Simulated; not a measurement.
## By hand: formation energy of La2O3 (P-3m1) from the elements

Subject: the formation energy of La2O3 (P-3m1) from the elements. Reaction: 2 La (P6₃/mmc) + 3/2 O2 (gas) → La2O3 (P-3m1). A negative value means that the right-hand side lies lower. The value is per atom of the solid.

La2O3 (P-3m1), 5 atoms in the cell. Conventional cell: a = b = 3.9405 Å, c = 6.1880 Å, α = β = 90.00°, γ = 120.00°.

The program with PAW potentials; structures come from PBE relaxations, nuclei static, no net charge. The program runs with its PAW set soft_1. A dispersion term (D3(BJ), or D4 for r2SCAN) was computed beside these levels and is taken off wherever the name lacks it. Space groups of crystals are read within 0.01 Å. The runs are scalar-relativistic, without spin-orbit coupling.

Total energies of the cells in eV, at zero smearing width. They compare only within one column; the weights balance every element.

| cell | atoms | weight | PBE |
|---|---|---|---|
| La2O3 (P-3m1) | 5 | +2 | -14212.49719 |
| La (P6₃/mmc) | 4 | −1 | -25001.22015 |
| O2 (gas) | 2 | −3 | -1129.95062 |

PBE: 2 × (-14212.49719) − (-25001.22015) − 3 × (-1129.95062) = -33.922 eV; dividing by 10 atoms gives -3.39 eV/atom.

What follows from the PBE value: A formula unit of La2O3 has 5 atoms, so it forms with -3.3922 × 5 = -16.961 eV, or -1636.5 kJ/mol at 96.485 kJ/mol per eV.
